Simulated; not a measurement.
## Response to strain in Sn

Start from Sn in the diamond structure (space group Fd-3m, No. 227; a = 6.5402 Å; relaxed with 0.1 eV smearing). Axes: x, y, z lie along the cube axes.

Strains are applied to the cell and any free atomic positions relax; under biaxial strain the out-of-plane vector relaxes too.

Method: Kohn–Sham DFT with the PBEsol functional, run with PAW and 420 eV plane waves, no SOC.

Candidates:
(a) biaxial strain +0.42 %, plane normal [111], relaxed out of plane
(b) biaxial strain −2.50 %, plane normal [111], relaxed out of plane
(c) biaxial strain +0.83 %, plane normal [111], relaxed out of plane
(d) biaxial strain +1.67 %, plane normal [111], relaxed out of plane
(e) biaxial strain −1.25 %, plane normal [111], relaxed out of plane

Notes on the quantities. energy relative to the base: free energy F.

**Question.** Order them by energy relative to the base, highest first.

**Answer.** (b) biaxial strain −2.50 %, plane normal [111], relaxed out of plane (+13 meV/atom), (d) biaxial strain +1.67 %, plane normal [111], relaxed out of plane (+5.0 meV/atom), (e) biaxial strain −1.25 %, plane normal [111], relaxed out of plane (+3.1 meV/atom), (c) biaxial strain +0.83 %, plane normal [111], relaxed out of plane (+1.3 meV/atom), (a) biaxial strain +0.42 %, plane normal [111], relaxed out of plane (+0.3 meV/atom)

Whether these cells are dynamically stable was not tested.
